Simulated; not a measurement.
The reference is a 10-atom supercell of PbTiO$_{3}$ in the cubic perovskite structure (space group Pm-3m, No. 221; a = 3.9350 Å) at its relaxed geometry.

The values are results of Kohn–Sham DFT with the r2SCAN functional, run with PAW and 500 eV plane waves, spin-orbit coupling left out, not measurements.

Base values:

| Item | Value |
|---|---|
| Pressure | 0.0 GPa |

It is then changed as follows: a neutral Ti vacancy, atoms relaxed at fixed cell, starting from a slightly rattled geometry.

Task: How does this affect the pressure and largest displacement of a host atom from its site in the perfect cell?

Result: The pressure goes from zero to 0.9 GPa; the largest displacement of a host atom from its site in the perfect cell amounts to 1.06 Å.

Other magnetic orders, which the real material may have, were not ruled out. The cell is small, so the values are those of an ordered compound at a high defect concentration; dilute-limit values will differ. Starting moments died away, wholly or in part, for Ti vacancy; another magnetic solution may exist. Spin-polarised in the final run: Ti vacancy; the other runs are not. Many cubic perovskites are stable only at high temperature; tilts and polar distortions were not tested. The defect cell is spin-polarised and ends with 0.0 μB. This is not the structure that PbTiO3 has at room temperature and ambient pressure.
